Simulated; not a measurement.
Native point defects in rock-salt ZrN, N-rich limit (Δμ(N) = 0.00 eV, Δμ(Zr) = -3.46 eV), neutral cells.

Method: PBE, PAW (plane waves to 420 eV). Cell and caveats: 64-site cell; 4×4×4 shifted k-points; energies good to tenths of an eV; the relaxation kept the symmetry of the starting site, so off-centre and split (dumbbell) positions, which can lie lower, were not tried for the N interstitial and the antisites.

```csv
defect,charge,E_f (eV)
N vacancy,0,3.19
N interstitial,0,3.02
Zr vacancy,0,-0.46
N on the Zr site,0,7.36
Zr on the N site,0,17.75
Zr interstitial,0,15.33
```

In order: Zr vacancy: -0.46 eV; N interstitial: 3.02 eV; N vacancy: 3.19 eV; N on the Zr site: 7.36 eV; Zr interstitial: 15.33 eV; Zr on the N site: 17.75 eV. Not listed: defects that were not run. The cheapest of those listed is Zr vacancy. Its negative energy means that stoichiometric ZrN is not stable at this limit, which is set by N2 alone and leaves out N-richer phases such as Zr3N4; it is no equilibrium formation energy of a stable host.
